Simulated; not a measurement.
Consider FeCo in the CsCl type structure (space group Pm-3m, No. 221; a = 2.839 Å; ferromagnetic).

Calculations: r2SCAN/PAW, scalar-relativistic without spin-orbit coupling.

Base values:

The lattice parameter a is 2.839 Å.

Perturbation: the non-magnetic state is imposed and the cell is relaxed again.

Question: What happens to the lattice parameter a?

Answer: The lattice parameter a shrinks by 0.110 Å, from 2.839 Å to 2.729 Å.

The magnetic state is the one reached from the starting moments; the real material's order can differ, and small cells can't hold many antiferromagnetic ones. No phonon test of stability was made. Spin-polarised in the final run: base; the other runs are not.
